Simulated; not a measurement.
# A self-consistent single point of ZnF2 (Cmm2, 6 atoms in the cell) with the unnamed code

Method of the run: PBE (plane waves, PAW; the unnamed code).

The input file:

Unnamed-code input:
```yaml
crystal:
  lattice:
    - [4.676500, 0.000000, 0.000000]
    - [0.000000, 4.676500, 0.000000]
    - [0.000000, 0.000000, 3.114350]
  atoms:
    - { symbol: Zn, position: [0.000000, 0.000000, 0.016055] }
    - { symbol: Zn, position: [0.500000, 0.500000, 0.500000] }
    - { symbol: F, position: [0.303000, 0.303000, 0.000000] }
    - { symbol: F, position: [0.803000, 0.197000, 0.500000] }
    - { symbol: F, position: [0.197000, 0.803000, 0.500000] }
    - { symbol: F, position: [0.697000, 0.697000, 0.000000] }
basis:
  ecutwfc: 420.0
kpoints:
  mp_grid: { grid: [5, 5, 8] }
hamiltonian:
  xc: pbe
  pseudopotentials: { kind: paw }
scf:
  occupations: { method: fermi_dirac, width: 0.01 }
output:
  forces: true
  eigenvalues: true
  stress: true
```

Log, with long lists cut:

```
WARN dft: RAYON_NUM_THREADS=1 ignored (pool sized by the plan → 1); use --threads N
Pseudopotentials: kind: paw
Pseudopotential: Zn, paw, valence charge 12
Pseudopotential: F, paw, valence charge 7
Crystal: 6 atoms, lattice volume = 68.110 Å³
Basis set: ecut = 420 eV, 1323 PW (Γ), exchange–correlation on 64×64×48 points (8 copies of the dense FFT grid, shifted against one another)
Bands: 32, of which v1, the nominal top of the filled ones, is band 26 counted from 1 (25 counted from 0)
Symmetry: 4 space group operations
Space group: Cmm2 (ITA 35), of the structure as read, at distance tolerance 4.1e-5 Å
k-points: 45 of 200 (time reversal used)
Initial density: superposition of atomic densities (neutral atoms: chi_scale 0, normalization atom), corrected by the library's trained network
Initial wavefunctions: pseudopotential atomic-orbital guess
Eigensolver: davidson
Functional: x = pbe(κ = 0.804, μ = 0.2195149727645171), c = pbe(β = 0.06672455060314922)
SCF iter   1: F=—  HF=-9874.060709 eV  |F-HF|=—  |Δ(HF+E_count)|=         —  Δρ=9.09e-4  dr2=1.74e-4  ethr=1.77e-3  ⟨swp⟩=6.3  Hψ=6350  notcnv=0
all-band conjugate gradients solve this SCF's bands
preconditioner: auto → Resta (q_TF=auto, 2.608 Å⁻¹)
SCF iter   2: F=—  HF=-9874.061632 eV  |F-HF|=—  |Δ(HF+E_count)|=   9.23e-4  Δρ=4.60e-4  dr2=5.41e-5  ethr=3.34e-7  ⟨swp⟩=2.6  Hψ=3416  notcnv=0  defer=84
SCF iter   3: F=—  HF=-9874.061709 eV  |F-HF|=—  |Δ(HF+E_count)|=   7.65e-5  Δρ=2.39e-4  dr2=1.46e-5  ethr=1.04e-7  ⟨swp⟩=2.1  Hψ=2292  notcnv=0  defer=84
SCF iter   4: F=—  HF=-9874.061776 eV  |F-HF|=—  |Δ(HF+E_count)|=   6.75e-5  Δρ=5.93e-5  dr2=2.06e-6  ethr=2.81e-8  ⟨swp⟩=2.0  Hψ=2392  notcnv=0  defer=84
SCF iter   5: F=—  HF=-9874.061778 eV  |F-HF|=—  |Δ(HF+E_count)|=   1.41e-6  Δρ=3.38e-5  dr2=5.10e-7  ethr=3.97e-9  ⟨swp⟩=2.0  Hψ=2346  notcnv=0  defer=84
SCF iter   6: F=-9874.061778 eV  HF=-9874.061778 eV  |F-HF|=6.91e-8  |Δ(HF+E_count)|=   3.53e-9  Δρ=9.30e-6  dr2=4.02e-8  ethr=1.92e-10  ⟨swp⟩=5.9  Hψ=6636  notcnv=0
SCF 1 converged in 6 iterations: F = -9874.061778 eV  dr2 = 4.02e-8
SCF converged after 6 iterations
Free energy (F): -9874.061778 eV
Harris-Foulkes:  -9874.061778 eV  (|F-HF|=6.91e-8)
Internal energy: -9874.061778 eV  (E = F + TS)
E sigma→0 (E₀):  -9874.061778 eV
Fermi energy:    5.843065 eV
--- Per-component energies (eV) ---
  E_band       = -91.761750
  E_kinetic    = 1089.448694
  E_local      = -5729.728396  (includes V_loc(G=0)·N_el)
  E_nonlocal   = 1544.750130
  E_hartree    = 2301.665761
  E_xc         = -589.244137
  E_vxc        = -507.813992  (∫ρ·V_xc dr)
  E_paw        = -4478.040492  (= ΣΔE_a)
  E_vpaw       = -1091.759852  (= ΣTr[D̂ρ^β])
  E_aug_tail   = 0.007600  (compensation charges beyond the density's cutoff)
  E_ewald      = -4012.920937
  E_smearing   = -0.000000  (= −TS)
  E_closure    = 0.000000  (closes the sum)
  Σ components = -9874.061778   (vs F -9874.061778, Δ=0.00e0)
--- Forces (eV/Å), atoms counted from 1 ---
  atom   1  Zn     0.00000000     0.00000000    -0.44584623
  atom   2  Zn     0.00000000    -0.00000000     0.00392672
  atom   3  F     -0.03233155    -0.03233155    -0.00797991
  atom   4  F     -0.05238431     0.05238431     0.22892752
  atom   5  F      0.05238431    -0.05238431     0.22892752
  atom   6  F      0.03233155     0.03233155    -0.00797991
  max |Σ_I F_I| component: 2.43e-5 eV/Å
--- Stress (GPa, compression-positive) ---
        8.152103      -0.114202      -0.000000
       -0.114202       8.152103      -0.000000
       -0.000000      -0.000000       9.314447
  P = ⅓ Tr σ = 8.5396 GPa (85.396 kbar)
  The stress holds the Pulay correction. Without it, at fixed plane waves, as pw.x and ABINIT print it: P = 7.6769 GPa
--- Band table (eV; the first three rows and the last of 45) ---
  k-point 0: bands = ["-17.9822", "-17.1821", "-17.1747", "-17.1342", "-2.3488", "-1.4511", "-0.6630", "-0.6483", "-0.6217", "0.5322", "0.5372", "0.6463", "0.9117", "0.9764", "1.0115", "1.0215", "1.0816", "1.4834", "1.9238", "2.3630", "2.4159", [...]
  k-point 1: bands = ["-17.9287", "-17.1747", "-17.1674", "-17.1412", "-2.2225", "-1.3999", "-0.6979", "-0.6846", "-0.5273", "0.2421", "0.6634", "0.6635", "0.7692", "0.9163", "0.9280", "0.9771", "1.0722", "1.6325", "1.8205", "2.3448", "2.4444", [...]
  k-point 2: bands = ["-17.7836", "-17.1733", "-17.1568", "-17.1494", "-1.8786", "-1.2766", "-0.6995", "-0.6879", "-0.3761", "-0.2606", "0.2617", "0.6294", "0.6345", "0.9289", "0.9400", "0.9531", "1.0586", "1.3651", "2.1665", "2.2961", "2.4811", [...]
  k-point 44: bands = ["-17.3523", "-17.3474", "-17.1789", "-17.1587", "-1.5982", "-1.5077", "-0.9112", "-0.7683", "-0.5998", "-0.3089", "-0.1577", "-0.1203", "0.7190", "0.7735", "1.1237", "1.1308", "1.3146", "1.3905", "2.2406", "2.3071", "2.4380", [...]
```

The run converged in 6 iterations.

The starting cell has typed, rounded lattice constants, without a prior relaxation at this level. Its lattice was rescaled by up to half a per cent. One atom was moved a little off its site on purpose. With a pressure of about 9 GPa the cell is away from its equilibrium volume at this level. The unnamed code's pressure includes its estimate of the finite-basis (Pulay) stress. Without the estimate this run gives 7.68 GPa.
